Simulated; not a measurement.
Take KBr in the rock salt structure (space group Fm-3m, No. 225; a = 6.705 Å) as the base. Axes: x, y, z lie along the cube axes.

Level of theory: PBE/PAW, no SOC.

Before the change:

The pressure comes out as 0.00 GPa. The band gap comes out as 4.31 eV and the electron mass is 0.39 mₑ (at Γ).

The change: the cell is stretched by 1.00 % along z with no lateral relaxation, atoms relaxed at fixed cell.

Problem. Predict the new energy relative to the base.

Solution. The energy increases by 0.3 meV/atom.

Problem. Estimate the effect on the pressure.

Solution. The pressure (mean of the normal stresses, compression positive) goes from zero to -0.13 GPa.

Problem. Estimate the effect on the band gap.

Solution. The band gap drops by 0.03 eV to 4.28 eV.

Problem. What happens to the electron mass?

Solution. The electron mass stays 0.39 mₑ (at Γ).

The cells carry an imposed strain or load. Effective masses come from finite differences of ±0.01 Å⁻¹. No phonon test of stability was made.
